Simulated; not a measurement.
Take MoS2 in the 3R-MoS2 type structure (space group R3m, No. 160; layered, stacked along the Cartesian z axis) as the base.

```yaml
crystal:
  lattice:
    - [1.57655, 0.91022, 5.99710]
    - [-1.57655, 0.91022, 5.99710]
    - [0.00000, -1.82045, 5.99710]
  atoms:
    - { symbol: Mo, position: [0.00002, 0.00002, 0.00002] }
    - { symbol: S, position: [0.75355, 0.75355, 0.75355] }
    - { symbol: S, position: [0.57974, 0.57974, 0.57974] }
```

Cartesian axes are those of the cell as printed.

(Cell as relaxed with PBE-D3(BJ).)

Levels (PAW): PBE-D3(BJ) (420 eV, no spin-orbit coupling); r2SCAN+rVV10 (500 eV, no SOC).

Each level relaxes its own structure.

```csv
base,PBE-D3(BJ),r2SCAN+rVV10
volume per atom,17.21 Å³,18.03 Å³
lattice parameter a,5.959 bohr,6.000 bohr
band gap,0.77 eV,1.02 eV
```

Perturbation: uniaxial stress, 5 GPa compression along z; all other stress components relax to zero.

```json
[
 {"quantity": "shift of the gap caused by the change", "PBE-D3(BJ)": "-0.32 eV", "r2SCAN+rVV10": "-0.48 eV"},
 {"quantity": "hole mass", "PBE-D3(BJ)": "1.7 mₑ along k, 0.33 mₑ across (at T)", "r2SCAN+rVV10": "1.2 mₑ along k, 0.38 mₑ across (at T)"},
 {"quantity": "volume per atom", "PBE-D3(BJ)": "16.35 Å³", "r2SCAN+rVV10": "16.97 Å³"},
 {"quantity": "gap character", "PBE-D3(BJ)": "indirect, T → Γ–S₀ (56 % along)", "r2SCAN+rVV10": "indirect, T → k = (0.167, -1/2, -0.167) in the run's primitive reciprocal basis"}
]
```

PBE-D3(BJ)'s shift of the gap caused by the change lies 0.16 eV above r2SCAN+rVV10's; PBE-D3(BJ)'s volume per atom lies 0.62 Å³ below r2SCAN+rVV10's (3.7 %); they disagree on the gap character. Neither level is exact; r2SCAN+rVV10 is the comparison here, not a measurement.

Load acts through the strain it causes; cell and atoms are relaxed under it. Effective masses come from finite differences of ±0.01 Å⁻¹. Along k means along the line from Γ to the band edge. Beyond what the load breaks, stability against distortions was not tested.
